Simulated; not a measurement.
System: antifluorite Na2Te. Method: PBE0 (PAW).

Settings: plane-wave cutoff 460 eV, 6×6×6 k mesh, Fermi–Dirac smearing 0.01 eV, scalar-relativistic PAW data made under PBE.

Cell (relaxed at this level):

```cif
data_Na2Te
_chemical_formula_sum 'Na2 Te1'
_space_group_name_H-M_alt 'P 1'
_space_group_IT_number 1
_cell_length_a 5.15236
_cell_length_b 5.15236
_cell_length_c 5.15236
_cell_angle_alpha 60.000
_cell_angle_beta 60.000
_cell_angle_gamma 60.000
loop_
_space_group_symop_operation_xyz
  'x, y, z'
loop_
_atom_site_label
_atom_site_type_symbol
_atom_site_fract_x
_atom_site_fract_y
_atom_site_fract_z
_atom_site_occupancy
Na1 Na 0.25000 0.25000 0.25000 1
Na2 Na 0.75000 0.75000 0.75000 1
Te1 Te 0.00000 0.00000 0.00000 1
```

**Question.** Give the computed bulk modulus, band gap and pressure derivative B′ of the bulk modulus.

**Answer.** 
- bulk modulus = 20.4 GPa
- band gap = 3.50 eV (on the SCF k mesh)
- pressure derivative B′ of the bulk modulus = 4.3

Spin–orbit coupling is not included; with these elements it can move the gap by several tenths of an eV or more.

Computing time: about 17 core-minutes (a rough figure).
